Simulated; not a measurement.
This concerns the energy of one form of RuSi over another. The value is E(A) − E(B), in meV per atom.

A: RuSi (CsCl type, Pm-3m), 2 atoms in the cell; this is a cell whose start was taken from, or built on, an entry of a structure database, and that this text hasn't matched to a measured one; spin state with PBE: run without spin, k-point mesh 12×12×12 on the run's own vectors.
```xyz
2
Lattice="2.9367 0.0000 0.0000 0.0000 2.9367 0.0000 0.0000 0.0000 2.9367" Properties=species:S:1:pos:R:3 pbc="T T T"
Si     1.4683     1.4683     1.4683
Ru     0.0000     0.0000     0.0000
```

B: RuSi (P2₁3), 8 atoms in the cell; spin state with PBE: run without spin, k-point mesh 8×8×8 on the run's own vectors.
```yaml
crystal:
  lattice:
    - [4.73665, 0.00000, 0.00000]
    - [0.00000, 4.73665, 0.00000]
    - [0.00000, 0.00000, 4.73665]
  atoms:
    - { symbol: Si, position: [0.16251, 0.33749, 0.66251] }
    - { symbol: Si, position: [0.33749, 0.66251, 0.16251] }
    - { symbol: Si, position: [0.66251, 0.16251, 0.33749] }
    - { symbol: Si, position: [0.83749, 0.83749, 0.83749] }
    - { symbol: Ru, position: [0.87098, 0.62902, 0.37098] }
    - { symbol: Ru, position: [0.62902, 0.37098, 0.87098] }
    - { symbol: Ru, position: [0.37098, 0.87098, 0.62902] }
    - { symbol: Ru, position: [0.12902, 0.12902, 0.12902] }
```

All numbers come from an electronic-structure code, plane waves with PAW, its PAW set soft_1, cutoff 420 eV, 500 eV for r2SCAN. The structures are at rest with PBE; other levels are single points on them, but for the rows marked own geometry. Neutral cells; Fermi-Dirac smearing of at most 0.05 eV in the solids, energies taken to zero width. The lattices are those relaxed with PBE, so at other levels the solids can be strained, which adds to the spread. A dispersion term (D3(BJ), or D4 for r2SCAN) was computed beside these levels and is taken off wherever the name lacks it. Space groups of crystals are read within 0.01 Å. No zero-point or thermal terms. The structures are the rest points that the relaxations reached, not proven lowest.

Levels: PBE, LDA, RPBE, r2SCAN, r2SCAN+D4, r2SCAN (own geometry).

Problem. Which lies lower at each level?

Solution. RuSi (P2₁3) (B): PBE (9), RPBE (13), r2SCAN (14), r2SCAN+D4 (6), r2SCAN (own geometry) (12); RuSi (CsCl type, Pm-3m) (A): LDA (-8) (values in meV/atom; within 4 meV/atom of zero counts as too close to call). The levels shown span 22 meV/atom, from LDA (-8) to r2SCAN (14). They disagree on the sign.
